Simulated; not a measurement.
Subject: the reaction energy. Reaction: LaO (gas) → La (P6₃/mmc) + O (atom). The sign is products less reactants.

La (P6₃/mmc), 4 atoms in the cell, k-point mesh 18×18×6 on the run's own vectors. Conventional cell: a = 3.769 Å, b = 3.769 Å, c = 12.113 Å, α = 90.00°, β = 90.00°, γ = 120.00°.

An isolated O atom (triplet) in a box of 11 × 11 × 12 Å.

An isolated LaO molecule (doublet) in a box of 11 × 11 × 14 Å.

Computed with an electronic-structure code (plane waves, PAW), the program's default PAW set, cutoff 420 eV. The structures are at rest with PBE; other levels are single points on them. HSE06 runs on coarser k-point meshes, mended by the PBE difference between the two meshes. Some cells are metallic or hold partly filled levels, where a hybrid on a coarse mesh is less sure. Neutral cells; Fermi-Dirac smearing of at most 0.10 eV in the solids, energies taken to zero width. The lattices are those relaxed with PBE, so at other levels the solids can be strained, which adds to the spread. A dispersion term (D3(BJ), or D4 for r2SCAN) was computed beside these levels and is taken off wherever the name lacks it. Static lattices, no vibrational contributions. Spin-orbit coupling is left out.

**Question.** Predict the value from PBE.

**Answer.** 4.75 eV, for LaO (gas) → La (P6₃/mmc) + O (atom).

**Question.** List the value at the remaining levels and say how far they part.

**Answer.** 
```
Level  value (eV)  less PBE
-----  ----------  --------
HSE06        4.41     -0.34
```

The levels span 0.34 eV, from HSE06 (4.41) to PBE (4.75).

The program is a code for electronic structure.
